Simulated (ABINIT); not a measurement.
**Equation of state of zinc-blende InAs (space group 216): energy against volume (ABINIT, PBE)**

```xyz
2
Lattice="0.0000 2.9761 2.9761 2.9761 0.0000 2.9761 2.9761 2.9761 0.0000" Properties=species:S:1:pos:R:3 pbc="T T T"
In     0.0000     0.0000     0.0000
As     4.4642     4.4642     4.4642
```

Method of the run: PBE, norm-conserving pseudopotentials (PseudoDojo nc-sr-05 PBE standard) (plane waves; ABINIT 10.0.3). Settings: pseudos = [In.upf, As.upf]; ecut = 110 Ry; occopt = 3; tsmear = 0.00036749 Ha; ngkpt = 9 9 9; nshiftk = 1; shiftk = 0 0 0; potentials = PseudoDojo nc-sr-05 PBE standard; nband = 19; kptopt = 1; nstep = 80; tolvrs = 1e-12. The cell above is the first row's. The rows scale it uniformly. In all rows fractional positions and the k mesh are held. E is the free energy at the stated smearing, counted from the lowest row.

```
V (Å^3/atom)  E (meV/atom)
------------  ------------
26.360                   ?
26.933               44.61
27.507               26.51
28.080               13.51
28.653                5.08
29.226                0.72
29.799                0.00
30.372                2.54
30.945                7.99
```

The 8 complete rows are fitted with the third-order Birch-Murnaghan form, a cubic in V^(-2/3), E against V. With u = V^(-2/3) - 0.1062, the rows have u = 0.0050953, 0.0035416, 0.0020435, 0.0005956, -0.0008049, -0.0021604, -0.0034730, -0.0047451. Least squares gives E = 2.775 + 3311.3·u + 945041·u² + 3263995·u³. Residuals (row less fit): -0.004, 0.009, -0.006, -0.003, 0.000, 0.001, 0.003, -0.002; standard error 0.006 (degrees of freedom: 4). Its minimum lies at u = -0.0017681, so V0 = (0.1044319)^(-3/2) = 29.63. There d²E/du² = 1855000 and d³E/du³ = 1.958e7, so B0 = (4/9) × 29.63^(-7/3) × 1855000 × 0.160218 = 48.6 GPa (the last factor turns the table's units into GPa), and B0' = 4 + (2/3) × 0.1044319 × (1.958e7)/1855000 = 4.7. The program's pressures in the fitted runs (not shown) pass through zero at V = 29.63, 0.02 % from this V0.

Q: What does the fit predict for E at V = 26.360, and how far is the calculated value from it?

A: u = 0.0067024, so E = 2.775 + 3311.3 × 0.0067024 + 945041 × 0.0067024² + 3263995 × 0.0067024³ = 68.405 meV/atom. The calculation gives 68.37 meV/atom, 0.035 meV/atom below the prediction (0.1 % of the range of E in the table). The row lies outside the fitted rows, so this is an extrapolation. From the scatter of the fitted rows alone, a prediction at this place has a standard error of 0.019 meV/atom, so the miss is 1.9 times that.

Carrying the step between the two nearest rows on in a straight line would have given 62.68, off by 5.69; series whose last step already gives the withheld value aren't shown. The scan was laid around a cell of about the measured size, scaled by a guess for this functional. The runs keep the symmetry of the cell, so they don't test it for distortions. Cutoffs and mesh are single choices, not tested for convergence of this quantity. PBE wrongly closes the gap of InAs near its equilibrium volume, and compression opens it. Series with a scatter that would blur these digits are not shown. Nor are scans whose minimum lies at an end fitted in this form.
